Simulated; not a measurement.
Start from a hypothetical polymorph of BN (elements put on the sites of a known structure type, then relaxed; space group P6_422, No. 181; a = 2.595 Å, c = 5.797 Å).

Levels (PAW): PBEsol (420 eV, scalar-relativistic without spin-orbit coupling); r2SCAN (500 eV, spin-orbit coupling left out); HSE06 (420 eV, no spin-orbit coupling).

At the geometry relaxed with PBEsol, these levels gave the following band gaps, in shuffled order: (a) 5.01 eV, (b) 3.60 eV, (c) 4.24 eV.

Question: Match each gap to its level.

Answer: (a) HSE06; (b) PBEsol; (c) r2SCAN.

The other levels were not relaxed again; they use the same geometry. HSE06 gaps are upper bounds (no full band path). Each relaxation kept the symmetry of its starting cell; stability was not tested. The base started in P3_121 and relaxed to P6_422 at this level.
